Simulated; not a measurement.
## Worked sum: energy of one form of Au over another

This concerns the energy of one form of Au over another. The value is E(A) − E(B), in meV per atom.

A: Au (diamond, Fd-3m), 2 atoms in the cell; this is a structure built by hand that this text hasn't matched to a measured one.
```xyz
2
Lattice="0.0000 3.0807 3.0807 3.0807 0.0000 3.0807 3.0807 3.0807 0.0000" Properties=species:S:1:pos:R:3 pbc="T T T"
Au     3.0807     3.0807     3.0807
Au     4.6211     4.6211     4.6211
```

B: Au (fcc, Fm-3m), 1 atom in the cell. Conventional cell: a = b = c = 4.158 Å, α = β = γ = 90.00°.

The program with PAW potentials; structures come from PBE relaxations, nuclei static, no net charge. The program runs with its PAW set soft_1. A dispersion term (D3(BJ), or D4 for r2SCAN) was computed beside these levels and is taken off wherever the name lacks it. Space groups of crystals are read within 0.01 Å. Spin-orbit coupling is left out. No phonons were computed, so the higher form may be unstable once its symmetry is let go.

Total energies of the cells in eV, at zero smearing width. They compare only within one column; the weights balance every element.

```csv
cell,atoms,weight,PBE
A: Au (diamond),2,+1,-26300.99213
B: Au (fcc),1,−2,-13151.21176
```

PBE: (-26300.99213) − 2 × (-13151.21176) = 1.431 eV; dividing by 2 atoms gives 716 meV/atom.

What follows from the PBE value: Against the thermal energy at 300 K, k_BT = 25.9 meV, the difference of 715.7 meV per atom is 28 k_BT. To turn the order at 1000 K, where k_BT = 86.2 meV, the higher one would need 8.3 k_B per atom more entropy.
